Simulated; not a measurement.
For Hg (R-3m, No. 166, 1 atoms in the cell), PBE-D3(BJ) (plane waves, PAW) gives:

* **lattice constant a**: 3.626 Å
* **c axis length**: 6.628 Å
* **cohesive energy**: 0.56 eV/atom

Problem. What does HSE06 (PAW) give for the same quantities?

Solution. 
- lattice constant a: 3.676 Å (grows by 1.4 %)
- lattice parameter c: 6.783 Å (goes up by 2.3 %)
- cohesive energy: 0.19 eV/atom (drops by 0.37 eV/atom)

Changes are worked out from the printed values.

Unless a cell is named, each level is at its own relaxed cell (PBE-D3(BJ) 25.15, HSE06 26.46 Å³/atom).

Levels without +SOC leave out spin–orbit coupling, which shifts energies and cells of such heavy elements.

Caveats: the relaxation could not lower the start's symmetry, so the cell can be a saddle point above a distorted one (PBE-D3(BJ), HSE06). The program's density-functional and Hartree–Fock values are scalar-relativistic unless marked +SOC, with PAW data made under PBE.
